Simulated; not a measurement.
Electronic density of states of amorphous Zr36O72, density 5.28 g/cm³, on a 2×2×2 Γ-centred mesh with a Gaussian width of 0.1 eV; energies count from the Fermi level, whose place inside the gap is arbitrary. Cell and mesh are small, so fine structure isn't converged. Calculation: PBE, scalar-relativistic without spin-orbit coupling (plane waves to 420 eV, PAW). Sampling: a 2×2×2 Γ-centred mesh; Fermi-Dirac width 0.02 eV; no spin polarisation. At PBE the levels at the filled edge of the gap are localised (band-tail or defect states), and the nearest spread-out levels lie 3.6 eV apart at the zone centre.

Preparation: random packing, a CHGNet melt and quench, and a DFT relaxation. O atoms were pushed apart under 1.9 Å during the dynamics, to hinder bonds among them. The hot cell started wider than the set density and was brought back towards it in steps. It is the lowest in DFT energy of 4 quenches. It is a model cell: composition and starting density were chosen by hand, and all elements were melted together. No dispersion term was used. A short ab initio anneal came between quench and relaxation. Its density started from a set value of 5.32 and ended at 5.28 g/cm³. The simulated quench (nominally 240 K/ps over its main leg) is rapid and tends to freeze in more defects than a deposited or slowly cooled glass has. One small periodic cell is one sample of the glass; other quenches scatter about these values. The volume was free in the relaxation, at fixed shape. Stress components on the final sampling reach 0.8 GPa.

(E - EF (eV), states/(eV atom)): (-12.00, 0.00); (-11.90, 0.00); (-11.80, 0.00); (-11.70, 0.00); (-11.60, 0.00); (-11.50, 0.00); (-11.40, 0.00); (-11.30, 0.00); (-11.20, 0.00); (-11.10, 0.00); (-11.00, 0.00); (-10.90, 0.00); (-10.80, 0.00); (-10.70, 0.00); (-10.60, 0.00); (-10.50, 0.00); (-10.40, 0.00); (-10.30, 0.00); (-10.20, 0.00); (-10.10, 0.00); (-10.00, 0.00); (-9.90, 0.00); (-9.80, 0.00); (-9.70, 0.00); (-9.60, 0.00); (-9.50, 0.00); (-9.40, 0.00); (-9.30, 0.00); (-9.20, 0.00); (-9.10, 0.00); (-9.00, 0.00); (-8.90, 0.00); (-8.80, 0.00); (-8.70, 0.00); (-8.60, 0.00); (-8.50, 0.00); (-8.40, 0.00); (-8.30, 0.00); (-8.20, 0.00); (-8.10, 0.00); (-8.00, 0.00); (-7.90, 0.00); (-7.80, 0.00); (-7.70, 0.00); (-7.60, 0.00); (-7.50, 0.00); (-7.40, 0.00); (-7.30, 0.00); (-7.20, 0.00); (-7.10, 0.00); (-7.00, 0.00); (-6.90, 0.00); (-6.80, 0.00); (-6.70, 0.01); (-6.60, 0.07); (-6.50, 0.21); (-6.40, 0.37); (-6.30, 0.53); (-6.20, 0.65); (-6.10, 0.76); (-6.00, 0.89); (-5.90, 0.96); (-5.80, 0.95); (-5.70, 0.91); (-5.60, 0.89); (-5.50, 0.90); (-5.40, 0.93); (-5.30, 0.93); (-5.20, 0.91); (-5.10, 0.90); (-5.00, 0.83); (-4.90, 0.80); (-4.80, 0.81); (-4.70, 0.79); (-4.60, 0.80); (-4.50, 0.79); (-4.40, 0.81); (-4.30, 0.85); (-4.20, 0.87); (-4.10, 0.85); (-4.00, 0.89); (-3.90, 0.91); (-3.80, 0.92); (-3.70, 0.92); (-3.60, 0.95); (-3.50, 0.96); (-3.40, 0.99); (-3.30, 1.01); (-3.20, 1.03); (-3.10, 1.04); (-3.00, 1.08); (-2.90, 1.07); (-2.80, 1.03); (-2.70, 1.00); (-2.60, 0.98); (-2.50, 0.94); (-2.40, 0.92); (-2.30, 0.90); (-2.20, 0.79); (-2.10, 0.61); (-2.00, 0.43); (-1.90, 0.25); (-1.80, 0.18); (-1.70, 0.14); (-1.60, 0.08); (-1.50, 0.01); (-1.40, 0.00); (-1.30, 0.00); (-1.20, 0.00); (-1.10, 0.00); (-1.00, 0.00); (-0.90, 0.00); (-0.80, 0.00); (-0.70, 0.00); (-0.60, 0.00); (-0.50, 0.00); (-0.40, 0.00); (-0.30, 0.00); (-0.20, 0.00); (-0.10, 0.00); (0.00, 0.00); (0.10, 0.00); (0.20, 0.00); (0.30, 0.00); (0.40, 0.00); (0.50, 0.00); (0.60, 0.00); (0.70, 0.00); (0.80, 0.00); (0.90, 0.00); (1.00, 0.00); (1.10, 0.00); (1.20, 0.00); (1.30, 0.00); (1.40, 0.00); (1.50, 0.01); (1.60, 0.08); (1.70, 0.10); (1.80, 0.13); (1.90, 0.26); (2.00, 0.37); (2.10, 0.46); (2.20, 0.49); (2.30, 0.53); (2.40, 0.63); (2.50, 0.67); (2.60, 0.69); (2.70, 0.74); (2.80, 0.76); (2.90, 0.77); (3.00, 0.79); (3.10, 0.80); (3.20, 0.81); (3.30, 0.78)

The level gap on this mesh is 3.26 eV; the broadening fills part of it in the curve.
